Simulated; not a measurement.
GaP0.75As0.25 (wurtzite type, (0001) cell of 16 atoms) strained to GaP (held in plane at the lattice of GaP; the alloy is one fixed pattern in a 16-atom cell, repeated, and so ordered), space group Cmc2_1.

The geometry comes from a PBE relaxation.

```
CELL_PARAMETERS angstrom
      7.76319     0.00000     0.00000
     -3.88160     6.72312     0.00000
      0.00000     0.00000     6.48621
ATOMIC_POSITIONS crystal
  Ga 0.16280 0.33720 0.99138
  Ga 0.16265 0.82588 0.00542
  Ga 0.67412 0.33735 0.00542
  Ga 0.66677 0.83323 0.00544
  As 0.16541 0.33459 0.37168
  P  0.16470 0.83014 0.37429
  P  0.66986 0.33530 0.37429
  P  0.66701 0.83299 0.37608
  Ga 0.33720 0.16280 0.49138
  Ga 0.33735 0.67412 0.50542
  Ga 0.82588 0.16265 0.50542
  Ga 0.83323 0.66677 0.50544
  As 0.33459 0.16541 0.87168
  P  0.33530 0.66986 0.87429
  P  0.83014 0.16470 0.87429
  P  0.83299 0.66701 0.87608
```

Computed with HSE06 (plane waves to 420 eV, PAW). Spin–orbit coupling is left out. Its k-point mesh 3×3×3, Fermi–Dirac width 0.01 eV. HSE06 ran on meshes of its own (3×3×3); its edges and gaps are taken over the mesh and over extra points off it, mostly where PBE has its edges.

List the levels next to the gap at (0.000, 0.000, 0.400) of this cell's own (folded) zone, from the top of the valence band (the table ends after a fixed count of bands, which can cut a degenerate set).


```csv
band,E − E_v (eV)
v4,-0.920
v3,-0.910
v2,-0.539
v1,-0.529
c1,1.885
c2,1.955
c3,2.034
c4,2.324
```
